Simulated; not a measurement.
Terminations of the (100) surface of rock-salt TiC, measured from the surface 'clean 1x1'. Atoms come from or go to: Ag: fcc Ag, Al: fcc Al, C: graphite, Cr: bcc Cr, antiferromagnetic, Hf: hcp Hf, O: ½ O2(g), Ru: hcp Ru, Sc: hcp Sc, Si: silicon, Ta: bcc Ta, Ti: hcp Ti, Zr: hcp Zr. ΔE is the energy of forming the row's surface from that one (negative: more stable at these reservoirs); the vacuum level's shift is aligned on the shared bottom. No zero-point or thermal terms. These are constructed structures in small cells; real faces may alloy, dewet or reconstruct in larger ones, and not all known structures of the face are among them. Slabs of about 13 Å, Fermi-Dirac smearing of 0.1 eV. Bottom of the slabs: a bare face, its two planes held. Relaxed from the named starts with such symmetry as they have, on meshes of like density; energies extrapolated to zero smearing; spin only where a row says so; no spin-orbit coupling, no U. Brackets mark spin-polarised runs, whose order is one that fits the cell. A dash marks a value that is undefined for that row (no clear gap, or no work function of a gapped slab) or was not read reliably on its mesh.

Computed with PBE (plane waves to 420 eV, PAW).

| surface | atoms added per 1x1 | ΔE per 1x1 (eV) | shift of the vacuum level (eV) | work function (eV) |
|---|---|---|---|---|
| Cr on all Ti sites of the second plane [spin, 1.6 μB a cell] | +1 Cr, -1 Ti | 2.22 | -0.27 | 4.22 |
| Sc on all Ti sites of the top plane | +1 Sc, -1 Ti | 1.31 | -0.72 | 3.80 |
| Hf on half the Ti sites of the top plane, c(2x2) | +0.5 Hf, -0.5 Ti | 0.05 | -0.44 | 4.05 |
| a layer of Ta, one atom over each Ti | +1 Ta | 3.35 | 0.33 | 4.87 |
| Zr on all Ti sites of the second plane | -1 Ti, +1 Zr | … | 0.09 | 4.61 |
| a layer of Ru, one atom over each Ti | +1 Ru | … | 0.52 | 5.04 |
| Ru on half the Ti sites of the top plane, c(2x2) | +0.5 Ru, -0.5 Ti | … | -0.33 | 4.12 |
| top plane replaced by TaO (1 O–Ti bonds broke) | -1 C, +1 O, +1 Ta, -1 Ti | -2.10 | -1.30 | 3.24 |
| Si on half the Ti sites of the top plane, c(2x2) | +0.5 Si, -0.5 Ti | 1.84 | 0.22 | 4.70 |
| top plane replaced by CrO [spin, 3.2 μB a cell] | -1 C, +1 Cr, +1 O, -1 Ti | -1.44 | -1.55 | 2.93 |
| Al on all Ti sites of the second plane | +1 Al, -1 Ti | … | 0.44 | 4.92 |
| a layer of Ag, one atom over each Ti | +1 Ag | 0.88 | 0.14 | 4.66 |

What belongs in the gaps?


- Zr on all Ti sites of the second plane, ΔE per 1x1 (eV): 0.77
- a layer of Ru, one atom over each Ti, ΔE per 1x1 (eV): 3.58
- Ru on half the Ti sites of the top plane, c(2x2), ΔE per 1x1 (eV): 1.49
- Al on all Ti sites of the second plane, ΔE per 1x1 (eV): 3.18
